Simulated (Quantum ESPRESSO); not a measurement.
Quantum ESPRESSO run on CdS (P6_3mc, 12 atoms in the cell): self-consistent single point.

Method: PBE, GBRV 1.5 ultrasoft (PBE) pseudopotentials (plane waves; Quantum ESPRESSO).

```xyz
12
Lattice="4.1086 0.0000 0.0000 -2.0543 3.5582 0.0000 0.0000 0.0000 20.1607" Properties=species:S:1:pos:R:3 pbc="T T T"
Cd     0.0000     0.0000     0.0000
Cd     0.0000     0.0000    10.0804
Cd     2.0543     1.1860    16.7989
Cd     0.0000     2.3721     6.7186
Cd     2.0543     1.1860     3.3568
Cd     0.0000     2.3721    13.4371
S      0.0000     0.0000    17.6326
S      0.0000     0.0000     7.5522
S      2.0543     1.1860    14.2708
S      0.0000     2.3721     4.1904
S      2.0543     1.1860     0.8367
S      0.0000     2.3721    10.9170
```

Reference input (self-consistent single point, DFT, PBE, plane waves, GBRV 1.5 ultrasoft (PBE) pseudopotentials): ecutwfc = 40 Ry; ecutrho = 200 Ry; occupations = smearing; smearing = gaussian; degauss = 0.0147 Ry; potentials = {Cd: cd_pbe_v1.uspp.F.UPF, S: s_pbe_v1.4.uspp.F.UPF}; K_POINTS = automatic 4 4 1 0 0 0; conv_thr = 1e-10 Ry; mixing_beta = 0.7. This run's input differs from it in these lines:

```diff
@@ -12,4 +12,4 @@
    ntyp = 2
-   ecutwfc = 40
-   ecutrho = 200
+   ecutwfc = 36
+   ecutrho = 180
    occupations = 'smearing'
```

The program printed (abridged):

```
     Self-consistent Calculation

     iteration #  1     ecut=    36.00 Ry     beta= 0.70

     Threshold (ethr) on eigenvalues was too large:
     Diagonalizing with lowered threshold

     negative rho (up, down):  1.276E-01 0.000E+00

     total energy              =    -833.16647443 Ry
     estimated scf accuracy    <       0.67055350 Ry

     iteration #  2     ecut=    36.00 Ry     beta= 0.70

     negative rho (up, down):  1.311E-01 0.000E+00

     total energy              =    -833.39819197 Ry
     estimated scf accuracy    <       0.36130200 Ry

     iteration #  3     ecut=    36.00 Ry     beta= 0.70

     negative rho (up, down):  1.322E-01 0.000E+00

     total energy              =    -833.46451517 Ry
     estimated scf accuracy    <       0.00364413 Ry

   [... 7 blocks of this kind left out ...]

     iteration # 11     ecut=    36.00 Ry     beta= 0.70

     negative rho (up, down):  1.324E-01 0.000E+00

     total energy              =    -833.46684523 Ry
     estimated scf accuracy    <          7.4E-10 Ry

     iteration # 12     ecut=    36.00 Ry     beta= 0.70

     negative rho (up, down):  1.324E-01 0.000E+00
     End of self-consistent calculation

     the Fermi energy is     6.3646 ev

!    total energy              =    -833.46684523 Ry
     estimated scf accuracy    <          5.1E-11 Ry
     smearing contrib. (-TS)   =      -0.00000042 Ry
     internal energy E=F+TS    =    -833.46684481 Ry

     convergence has been achieved in  12 iterations

     negative rho (up, down):  1.324E-01 0.000E+00

     Forces acting on atoms (cartesian axes, Ry/au):

     atom    1 type  1   force =    -0.00000000    0.00000000   -0.00255091
     atom    2 type  1   force =    -0.00000000   -0.00000000   -0.00255091
     atom    3 type  1   force =    -0.00000000    0.00000000   -0.00231643
     atom    4 type  1   force =     0.00000000   -0.00000000   -0.00231643
     atom    5 type  1   force =     0.00000000    0.00000000   -0.00077315
   [... lines left out ...]
     Total force =     0.007228     Total SCF correction =     0.000014
   [... lines left out ...]

     negative rho (up, down):  1.324E-01 0.000E+00
          total   stress  (Ry/bohr**3)                   (kbar)     P=       33.58
   0.00024248  -0.00000000   0.00000000           35.67       -0.00        0.00
  -0.00000000   0.00024248  -0.00000000           -0.00       35.67       -0.00
   0.00000000  -0.00000000   0.00019979            0.00       -0.00       29.39

   JOB DONE.
```

The run converged in 12 iterations. Against the reference run the free energy goes up by 10.8 meV/atom, the pressure goes from 3.74 to 3.36 GPa, the largest force stays at 0.073 eV/Å and the gap on the mesh stays at 1.150 eV.

The starting cell was generated: these elements placed on a structure prototype, without a prior relaxation; it need not be a known phase or ordering of this composition. Its lattice was rescaled by a random factor within 2.5 % of one.

Cost on one core of a shared machine: roughly 50 s.
